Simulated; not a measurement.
Start of a relaxation of tetragonal BaTiO3 (1 0 0) on germanium (0 0 1) (film strained to the substrate, faces as cut), prepared with a machine-learned potential:

```xyz
24
Lattice="4.0729 0.0000 0.0451 0.0000 4.0729 0.0144 -1.3862 1.4531 29.3954" Properties=species:S:1:pos:R:3 pbc="T T T"
Ge     0.2543     3.8698     2.6826
Ge     2.2274     5.4035     2.2661
Ge     2.0967     2.0228     5.7871
Ge     0.0766     1.9339     4.2949
Ge     0.0735     4.0864     8.6485
Ge     2.1179     4.0609     7.2314
Ge     2.1467     2.0101    11.5528
Ge     0.1255     2.0440    10.0900
Ge     0.0603     3.9629    14.4554
Ge     2.1081     4.0365    13.0015
Ge     1.8179     3.3077    16.5560
Ge    -0.2357     1.7925    16.0390
Ba     3.0708     0.9343    20.0855
O      0.9279     3.0721    20.1277
Ba    -1.0475     4.9935    24.0665
Ti     1.0472     2.9284    22.0328
O      2.9271     3.0398    22.0746
O      0.8904     3.0535    24.0837
O      0.9352     1.0464    22.0461
Ba    -1.0921     4.9722    28.0771
Ti     1.0031     2.9111    26.1306
O      2.8847     3.0232    26.1339
O      0.8445     3.0422    28.0371
O      0.8928     5.1032    26.1189
```

Level of theory: PBE (plane waves to 420 eV, PAW). Spin–orbit coupling is left out; the runs are not spin-polarised. Its k-point mesh 6×6×1, Fermi–Dirac width 0.05 eV.

Held fixed: cell quantities a, b, gamma; free forces relaxed under 0.04 eV/Å.

**Question.** What does it relax into, and how much energy is released?

**Answer.** The energy falls by 1.591 eV, and the end has space group P1.

```xyz
24
Lattice="4.0714 -0.0006 0.1206 -0.0007 4.0727 0.0482 -0.8182 1.7047 27.3477" Properties=species:S:1:pos:R:3 pbc="T T T"
Ge     0.2037     4.5931     2.2460
Ge     2.2744     5.5734     1.1327
Ge     2.1430     2.5820     5.1978
Ge     0.1501     2.5449     3.6928
Ge     0.0221     4.5706     8.0401
Ge     2.1005     4.6002     6.6608
Ge     1.9717     2.5114    10.9553
Ge    -0.0210     2.5169     9.4552
Ge    -0.1521     4.4590    13.8015
Ge     1.9269     4.5314    12.4184
Ge     1.8127     3.3500    16.5058
Ge    -0.1873     2.3991    15.2487
Ba     3.8038     0.9286    18.5415
O      1.7295     2.7619    18.4749
Ba    -0.3658     4.8924    22.4287
Ti     1.7802     2.9382    20.4669
O      3.6628     2.8223    20.5103
O      1.6074     2.7800    22.4618
O      1.6700     0.7277    20.4302
Ba    -0.5044     4.9068    26.3882
Ti     1.6607     2.8901    24.4674
O      3.5431     2.7742    24.5326
O      1.4920     2.6666    26.4483
O      1.5500     4.7521    24.4931
```
